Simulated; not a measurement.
**Cohesive energy of ZnSnP2 (I-42d, No. 122; start mp-4175) at several levels of theory**

No measured value is used here.

```csv
level (code),value (eV/atom),cell (Å³/atom)
PBE,3.02,23.24
PBEsol,___,22.28
r²SCAN,3.15,22.61
```

Problem. Some entries are withheld; supply them.

Solution. 
- PBEsol, value (eV/atom): 3.42

Density-functional levels without +SOC have no spin–orbit coupling, which shifts binding energies of heavy elements. PBE, PBEsol, r²SCAN: the relaxation could not lower the start's symmetry, so the cell can be a saddle point above a distorted one. Each level is taken at its own relaxed cell. Cutoffs differ between the levels. The program's density-functional and Hartree–Fock values are scalar-relativistic unless marked +SOC, with PAW data made under PBE.

A start named mp-… is a Materials Project structure, which can be a computed phase never made.
